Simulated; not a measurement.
Consider S vacancy in Ga2S3 (Cc), charge state +2. Level of theory: PBE, PAW (plane waves to 420 eV).

80-site cell at the relaxed PBE lattice, the Γ point alone, smearing 0.01 eV, spin-restricted, no finite-size correction. Energies are static. The charge state is imposed; whether it is stable for some Fermi level was not computed. Forms of the defect that were not tried may lie lower. The start lies 0.54 eV above the lowest site run (PBE).

Barriers: single points on a 2×2×2 k-point mesh shifted by half a step at the bands' geometries (they differ from the bands' own by up to 0.07 eV, and are uncertain by about as much).

Relaxed starting cell (atoms counted from 1):

```yaml
crystal:
  lattice:
    - [11.43881, 0.00000, 0.02021]
    - [0.00000, 13.10057, 0.00000]
    - [-7.38249, 0.00000, 12.19048]
  atoms:
    - { symbol: Ga, position: [0.76349, 0.97476, 0.16924] }
    - { symbol: Ga, position: [0.79667, 0.03419, 0.68887] }
    - { symbol: Ga, position: [0.79180, 0.53151, 0.18784] }
    - { symbol: Ga, position: [0.79656, 0.53790, 0.68775] }
    - { symbol: Ga, position: [0.79588, 0.46951, 0.43739] }
    - { symbol: Ga, position: [0.79195, 0.47291, 0.93236] }
    - { symbol: Ga, position: [0.79550, 0.96572, 0.44158] }
    - { symbol: Ga, position: [0.79606, 0.96606, 0.93682] }
    - { symbol: Ga, position: [0.99246, 0.33186, 0.17080] }
    - { symbol: Ga, position: [0.95736, 0.30739, 0.69442] }
    - { symbol: Ga, position: [0.96095, 0.79049, 0.18017] }
    - { symbol: Ga, position: [0.95927, 0.80132, 0.68444] }
    - { symbol: Ga, position: [0.99409, 0.20277, 0.49930] }
    - { symbol: Ga, position: [0.96141, 0.19793, 0.93529] }
    - { symbol: Ga, position: [0.95828, 0.69972, 0.43304] }
    - { symbol: Ga, position: [0.95944, 0.70118, 0.93321] }
    - { symbol: S, position: [0.65662, 0.45590, 0.24717] }
    - { symbol: S, position: [0.65846, 0.46047, 0.74423] }
    - { symbol: S, position: [0.64320, 0.94598, 0.24974] }
    - { symbol: S, position: [0.65984, 0.95829, 0.74643] }
    - { symbol: S, position: [0.66117, 0.04551, 0.49696] }
    - { symbol: S, position: [0.65351, 0.03718, 0.99709] }
    - { symbol: S, position: [0.66020, 0.54263, 0.49665] }
    - { symbol: S, position: [0.66022, 0.54242, 0.99848] }
    - { symbol: S, position: [0.82982, 0.20705, 0.74600] }
    - { symbol: S, position: [0.83125, 0.70313, 0.24102] }
    - { symbol: S, position: [0.83001, 0.70955, 0.74246] }
    - { symbol: S, position: [0.82816, 0.29518, 0.50139] }
    - { symbol: S, position: [0.83709, 0.30035, 0.99450] }
    - { symbol: S, position: [0.83156, 0.79380, 0.49271] }
    - { symbol: S, position: [0.82925, 0.79293, 0.98972] }
    - { symbol: S, position: [0.99537, 0.04631, 0.01425] }
    - { symbol: S, position: [0.98828, 0.04048, 0.46958] }
    - { symbol: S, position: [0.99458, 0.54822, 0.01268] }
    - { symbol: S, position: [0.99744, 0.54485, 0.50817] }
    - { symbol: S, position: [0.98878, 0.44256, 0.28126] }
    - { symbol: S, position: [0.99895, 0.46165, 0.76581] }
    - { symbol: S, position: [0.98225, 0.94675, 0.25290] }
    - { symbol: S, position: [0.99750, 0.95998, 0.75053] }
    - { symbol: Ga, position: [0.30688, 0.28170, 0.18958] }
    - { symbol: Ga, position: [0.31027, 0.28905, 0.69806] }
    - { symbol: Ga, position: [0.29749, 0.78289, 0.18683] }
    - { symbol: Ga, position: [0.29531, 0.78287, 0.68622] }
    - { symbol: Ga, position: [0.29841, 0.21784, 0.44038] }
    - { symbol: Ga, position: [0.29876, 0.21501, 0.93892] }
    - { symbol: Ga, position: [0.29909, 0.71802, 0.43830] }
    - { symbol: Ga, position: [0.29665, 0.71549, 0.93743] }
    - { symbol: Ga, position: [0.44548, 0.04734, 0.17782] }
    - { symbol: Ga, position: [0.45614, 0.05042, 0.68267] }
    - { symbol: Ga, position: [0.45556, 0.55051, 0.18437] }
    - { symbol: Ga, position: [0.45753, 0.55384, 0.68347] }
    - { symbol: Ga, position: [0.45718, 0.45082, 0.43483] }
    - { symbol: Ga, position: [0.45740, 0.45095, 0.93631] }
    - { symbol: Ga, position: [0.45700, 0.95111, 0.43193] }
    - { symbol: Ga, position: [0.44382, 0.94902, 0.92381] }
    - { symbol: S, position: [0.16133, 0.21159, 0.24632] }
    - { symbol: S, position: [0.15763, 0.21423, 0.74385] }
    - { symbol: S, position: [0.16427, 0.70375, 0.24689] }
    - { symbol: S, position: [0.15989, 0.70804, 0.74614] }
    - { symbol: S, position: [0.16715, 0.29525, 0.50619] }
    - { symbol: S, position: [0.16346, 0.29089, 0.99800] }
    - { symbol: S, position: [0.15962, 0.79143, 0.49502] }
    - { symbol: S, position: [0.16118, 0.79301, 0.99587] }
    - { symbol: S, position: [0.32978, 0.45324, 0.24291] }
    - { symbol: S, position: [0.33282, 0.46005, 0.74517] }
    - { symbol: S, position: [0.32195, 0.95600, 0.24059] }
    - { symbol: S, position: [0.32183, 0.95713, 0.73454] }
    - { symbol: S, position: [0.32972, 0.04591, 0.49085] }
    - { symbol: S, position: [0.32101, 0.04242, 0.98690] }
    - { symbol: S, position: [0.33063, 0.54587, 0.49232] }
    - { symbol: S, position: [0.32877, 0.54360, 0.99324] }
    - { symbol: S, position: [0.49823, 0.29355, 0.00529] }
    - { symbol: S, position: [0.49725, 0.29684, 0.51144] }
    - { symbol: S, position: [0.49477, 0.79688, 0.00373] }
    - { symbol: S, position: [0.49821, 0.79858, 0.51024] }
    - { symbol: S, position: [0.50391, 0.20056, 0.25599] }
    - { symbol: S, position: [0.50313, 0.20081, 0.76723] }
    - { symbol: S, position: [0.49787, 0.70451, 0.25960] }
    - { symbol: S, position: [0.49754, 0.70742, 0.75906] }
```
Cell charge +2.

End state 1 differs by these moves (Å; atoms that move under 0.08 Å are left out):

```
atom  element     Δx     Δy     Δz
----  -------  -----  -----  -----
1          Ga   0.08   0.63   0.23
3          Ga  -0.43   0.51  -0.20
4          Ga   0.01  -0.09   0.00
6          Ga   0.02  -0.01   0.09
8          Ga  -0.13   0.08   0.05
9          Ga  -0.25  -1.72  -0.35
10         Ga   0.13  -0.11  -0.22
11         Ga   0.08   0.22   0.02
13         Ga   0.14  -0.08  -0.85
14         Ga  -0.01   0.22  -0.17
15         Ga   0.00   0.03   0.09
17          S   0.07   0.06  -0.06
19          S   0.10   0.05  -0.03
22          S  -0.06   0.06   0.01
24          S  -0.05   0.08  -0.11
25          S   0.07  -0.03  -0.14
26          S   0.05   0.22   0.06
27          S   0.01  -0.08   0.03
28          S   0.14  -0.03  -0.21
29          S  -0.07  -0.04  -0.16
31          S   0.05   0.11   0.04
32          S  -0.29   0.37   0.24
33          S  -0.19   0.04   0.44
34          S  -0.05   0.05   0.12
35          S   0.18  -0.08  -0.25
36          S  -1.44  -3.21  -0.60
37          S   0.05  -0.13  -0.14
38          S   0.08   0.16   0.07
39          S  -0.12  -0.09   0.18
40         Ga  -0.03   0.04  -0.08
41         Ga  -0.09  -0.07  -0.15
53         Ga  -0.05  -0.02  -0.09
56          S  -0.06   0.68   0.15
57          S   0.02  -0.11  -0.01
60          S  -0.01  -0.02  -0.14
61          S   0.02   0.07  -0.06
65          S  -0.02  -0.04  -0.08
76          S  -0.09   0.02   0.03
77          S   0.00   0.07  -0.14
```

Problem. Estimate the forward and backward barriers to end state 1 that PBE, PAW returns for this input.

Solution. forward 0.55 eV, backward 1.10 eV; at the saddle point atom 36 has neighbours Ga at 2.18, Ga at 2.36 Å. The program found a first-order saddle point.
